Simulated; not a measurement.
Consider this model of molten Ti$_{20}$O$_{38}$. The frame is taken from the liquid, at a set temperature of 2600 K (mean kinetic temperature of the stretch 2648 K), run with the CHGNet potential and a short-range wall. O atoms were pushed apart under 1.9 Å during the dynamics, to hinder bonds among them. The volume is set by the preparation, not predicted. It is a model cell: composition and starting density were chosen by hand, and all elements were melted together. Formal charges leave 4 electrons over. Levels lie close to the Fermi energy in this frame, and no moments were tried. The stretch lasted under a few ps.

```yaml
crystal:
  lattice:
    - [8.93572, 0.00000, 0.00000]
    - [0.00000, 8.93572, 0.00000]
    - [0.00000, 0.00000, 8.93572]
  atoms:
    - { symbol: Ti, position: [0.62819, 0.85647, 0.13965] }
    - { symbol: Ti, position: [0.38393, 0.81754, 0.55530] }
    - { symbol: Ti, position: [0.40342, 0.36947, 0.60614] }
    - { symbol: Ti, position: [0.27898, 0.80479, 0.96755] }
    - { symbol: Ti, position: [0.95467, 0.24882, 0.28232] }
    - { symbol: Ti, position: [0.90225, 0.57737, 0.12772] }
    - { symbol: Ti, position: [0.00446, 0.91792, 0.16290] }
    - { symbol: Ti, position: [0.49872, 0.14693, 0.04044] }
    - { symbol: Ti, position: [0.21623, 0.53826, 0.32985] }
    - { symbol: Ti, position: [0.42359, 0.10266, 0.35843] }
    - { symbol: Ti, position: [0.15062, 0.11656, 0.82403] }
    - { symbol: Ti, position: [0.57917, 0.49363, 0.22635] }
    - { symbol: Ti, position: [0.80784, 0.27578, 0.95834] }
    - { symbol: Ti, position: [0.77236, 0.33675, 0.63229] }
    - { symbol: Ti, position: [0.86506, 0.01155, 0.59592] }
    - { symbol: Ti, position: [0.53989, 0.99411, 0.75309] }
    - { symbol: Ti, position: [0.92877, 0.70255, 0.82217] }
    - { symbol: Ti, position: [0.71560, 0.71367, 0.45966] }
    - { symbol: Ti, position: [0.13724, 0.44058, 0.81775] }
    - { symbol: Ti, position: [0.55773, 0.58210, 0.84361] }
    - { symbol: O, position: [0.40368, 0.14711, 0.83810] }
    - { symbol: O, position: [0.53322, 0.36259, 0.37210] }
    - { symbol: O, position: [0.63252, 0.98019, 0.96067] }
    - { symbol: O, position: [0.65510, 0.37929, 0.79451] }
    - { symbol: O, position: [0.93880, 0.36650, 0.74343] }
    - { symbol: O, position: [0.49088, 0.19479, 0.57351] }
    - { symbol: O, position: [0.72453, 0.54762, 0.57332] }
    - { symbol: O, position: [0.78132, 0.61751, 0.94569] }
    - { symbol: O, position: [0.83261, 0.84236, 0.09003] }
    - { symbol: O, position: [0.25488, 0.96218, 0.71478] }
    - { symbol: O, position: [0.29774, 0.93680, 0.39800] }
    - { symbol: O, position: [0.06918, 0.66529, 0.22781] }
    - { symbol: O, position: [0.00055, 0.11204, 0.69574] }
    - { symbol: O, position: [0.01230, 0.04644, 0.32160] }
    - { symbol: O, position: [0.45469, 0.76183, 0.77765] }
    - { symbol: O, position: [0.52515, 0.67518, 0.04196] }
    - { symbol: O, position: [0.94459, 0.14424, 0.08302] }
    - { symbol: O, position: [0.96547, 0.40210, 0.01290] }
    - { symbol: O, position: [0.20753, 0.32883, 0.64680] }
    - { symbol: O, position: [0.36258, 0.92373, 0.09521] }
    - { symbol: O, position: [0.59517, 0.06983, 0.27650] }
    - { symbol: O, position: [0.63802, 0.34268, 0.05374] }
    - { symbol: O, position: [0.56440, 0.91733, 0.54062] }
    - { symbol: O, position: [0.36315, 0.50033, 0.18671] }
    - { symbol: O, position: [0.79102, 0.42738, 0.23031] }
    - { symbol: O, position: [0.33082, 0.62479, 0.50636] }
    - { symbol: O, position: [0.37734, 0.19989, 0.17166] }
    - { symbol: O, position: [0.73771, 0.10293, 0.73688] }
    - { symbol: O, position: [0.12080, 0.97723, 0.99423] }
    - { symbol: O, position: [0.11392, 0.37356, 0.32972] }
    - { symbol: O, position: [0.07777, 0.59481, 0.68968] }
    - { symbol: O, position: [0.18690, 0.26876, 0.94544] }
    - { symbol: O, position: [0.84148, 0.82488, 0.71503] }
    - { symbol: O, position: [0.12102, 0.67133, 0.99026] }
    - { symbol: O, position: [0.69240, 0.67083, 0.27156] }
    - { symbol: O, position: [0.86960, 0.25433, 0.48902] }
    - { symbol: O, position: [0.38998, 0.46957, 0.78929] }
    - { symbol: O, position: [0.81799, 0.89588, 0.41915] }
```

These are PBE, scalar-relativistic without spin-orbit coupling (plane waves to 420 eV, PAW) values and carry that method's errors. Sampling: the zone centre alone; Fermi-Dirac width 0.1 eV; no spin polarisation. One k-point is coarse where levels lie close to the Fermi energy, as here: forces can move by some tenths of an eV/Å on a denser mesh.

What static pressure (without the ions' kinetic part) does the frame have on this sampling and cutoff?

-12.1 kbar

Predict the force on each atom.


| atom | Fx | Fy | Fz |
|---|---|---|---|
| Ti1 | -1.32 | 0.12 | -1.34 |
| Ti2 | -3.17 | 1.09 | 0.19 |
| Ti3 | -0.77 | 0.58 | -0.21 |
| Ti4 | 0.66 | 1.12 | -1.89 |
| Ti5 | -0.21 | -0.75 | 0.09 |
| Ti6 | 0.12 | -1.08 | -0.39 |
| Ti7 | 0.96 | 2.00 | -0.17 |
| Ti8 | 0.52 | 0.08 | -2.10 |
| Ti9 | 2.02 | 2.23 | -1.81 |
| Ti10 | 0.26 | 0.79 | 0.82 |
| Ti11 | 3.49 | -1.87 | 0.82 |
| Ti12 | -1.79 | -3.01 | -0.83 |
| Ti13 | 1.42 | 0.44 | -0.84 |
| Ti14 | 0.02 | 2.36 | 1.75 |
| Ti15 | -1.02 | 0.24 | -0.73 |
| Ti16 | -0.79 | 1.80 | 0.68 |
| Ti17 | 3.40 | -3.19 | 1.30 |
| Ti18 | 0.08 | 3.33 | 3.02 |
| Ti19 | -0.01 | -0.28 | -0.50 |
| Ti20 | 0.67 | -0.21 | 2.13 |
| O21 | 2.46 | -0.98 | 1.97 |
| O22 | -0.58 | 1.54 | 0.46 |
| O23 | -1.35 | 0.29 | 0.20 |
| O24 | -1.24 | 0.65 | 0.65 |
| O25 | -0.90 | -0.12 | 1.14 |
| O26 | -0.54 | -1.47 | -0.50 |
| O27 | 0.18 | -0.34 | 0.35 |
| O28 | 0.48 | -0.18 | -1.39 |
| O29 | 0.62 | -0.49 | 0.67 |
| O30 | 1.36 | -2.24 | -0.28 |
| O31 | 1.49 | 0.08 | 0.89 |
| O32 | -0.48 | 0.26 | 2.84 |
| O33 | 0.57 | -1.03 | -0.42 |
| O34 | 0.62 | 1.00 | 0.17 |
| O35 | 0.37 | 0.97 | -0.18 |
| O36 | 0.16 | 0.07 | -0.63 |
| O37 | -2.82 | 0.62 | 0.41 |
| O38 | -0.44 | 2.22 | 0.77 |
| O39 | 0.93 | -0.70 | -0.43 |
| O40 | 1.82 | -0.63 | 0.60 |
| O41 | 0.93 | -2.15 | -1.91 |
| O42 | -2.22 | -2.02 | 0.21 |
| O43 | 0.45 | -1.28 | 1.00 |
| O44 | -1.45 | 1.13 | 1.79 |
| O45 | 2.92 | 0.17 | 1.12 |
| O46 | -0.07 | -1.51 | -1.30 |
| O47 | -2.49 | 0.62 | 2.33 |
| O48 | -1.11 | 0.44 | -0.91 |
| O49 | -0.06 | -1.99 | -0.90 |
| O50 | -0.86 | -1.71 | -0.02 |
| O51 | -1.30 | 1.50 | 2.06 |
| O52 | -0.59 | 1.67 | -1.12 |
| O53 | -1.32 | 2.45 | -2.22 |
| O54 | -0.65 | 0.09 | -2.98 |
| O55 | -0.35 | 0.39 | -1.80 |
| O56 | 0.82 | -2.67 | -4.42 |
| O57 | -0.20 | 1.11 | 0.85 |
| O58 | 0.28 | -1.50 | 0.92 |
(forces in eV/Å)
